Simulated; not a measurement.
## What 2 layers does to PbI2

The reference is PbI₂ in the CdI2 type structure (space group P-3m1, No. 164; a = 4.560 Å, c = 7.054 Å).

Now apply this change: a free-standing slab of 2 layers (6 atoms, 3 a layer) is cut normal to the stacking axis, with 15 Å of vacuum and the in-plane cell relaxed.

Level of theory: r2SCAN+rVV10 (PAW; 500 eV plane waves; no spin-orbit coupling). Settings: 8×8×1 k-points, 0.05 eV Fermi–Dirac smearing, for the changed cell.

```csv
quantity,base,changed,shift
layer's space group (with vacuum),–,P-3m1 (No. 164),–
shortest interatomic distance,3.236 Å,3.236 Å,0.000 Å
band gap,2.58 eV,2.82 eV,+0.24 eV
gap character,–,"indirect, K–Γ (83 % along) → Γ",–
electron mass (in plane),–,0.26 mₑ (at Γ),–
excess energy per area of both faces (slab less bulk energy over the cell's area: twice a surface energy),–,0.19 J/m²,–
thickness between the outermost nuclei,–,10.82 Å,–
in-plane lattice parameter a,4.560 Å,4.560 Å,0.000 Å
```

Final structure:

```
CELL_PARAMETERS angstrom
      4.55992     0.00000     0.00000
      2.27996     3.94901     0.00000
      0.00000     0.00000    25.81668
ATOMIC_POSITIONS crystal
  I  0.66667 0.66667 0.29051
  Pb 0.00000 0.00000 0.36338
  I  0.33333 0.33333 0.43626
  I  0.66667 0.66667 0.56374
  Pb 0.00000 0.00000 0.63662
  I  0.33333 0.33333 0.70949
```

Cost of the whole job for the changed cell (relaxation, final SCF and bands): about 5 core-minutes (a rough figure).

The excess energy carries the mismatch between the slab's and the bulk's meshes. With I and Pb present, leaving out spin-orbit coupling can change the band edges. Masses are band curvatures over ±0.01 Å⁻¹ around the edge. Whether these cells are dynamically stable was not tested.
